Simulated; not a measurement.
# CaClF under a change: pressure 7.5 GPa

Consider CaClF (space group P4/nmm, No. 129; a = 3.907 Å, c = 6.959 Å).

One thing is altered: cell and atoms relaxed at a pressure of 7.5 GPa.

Computed with DFT with PBE, PAW potentials and a 420 eV plane-wave cutoff, no spin-orbit coupling. Settings: 9×9×5 k-points, 0.05 eV Fermi–Dirac smearing.

| quantity | base | changed | shift |
|---|---|---|---|
| volume per atom | 17.70 Å³ | 15.82 Å³ | -1.88 Å³ |
| density | 2.96 g/cm³ | 3.31 g/cm³ | +0.35 g/cm³ |
| lattice parameter a | 3.907 Å | 3.795 Å | -0.112 Å |
| c/a ratio | 1.781 | 1.737 | -0.044 |
| enthalpy H = E + PV relative to the base's energy | – | +0.78 eV/atom | – |
| band gap | 5.66 eV | 5.54 eV | -0.12 eV |
| electron mass | 1.2 mₑ along c, 0.59 mₑ across (at Γ) | 0.96 mₑ along c, 0.50 mₑ across (at Γ) | – |
| valence-band top at Γ (three highest levels, from the VBM) | – | 0.00, 0.00, -0.10 eV | – |

Final structure:

```
CELL_PARAMETERS angstrom
      3.79499     0.00000     0.00000
      0.00000     3.79499     0.00000
      0.00000     0.00000     6.59241
ATOMIC_POSITIONS crystal
  Ca 0.00000 0.50000 0.79882
  Ca 0.50000 0.00000 0.20118
  Cl 0.50000 0.00000 0.63992
  Cl 0.00000 0.50000 0.36008
  F  0.50000 0.50000 0.00000
  F  0.00000 0.00000 0.00000
```

Load acts through the strain it causes; cell and atoms are relaxed under it. Effective masses come from finite differences of ±0.01 Å⁻¹. Whether these cells are dynamically stable was not tested. No other phases were tried under pressure.
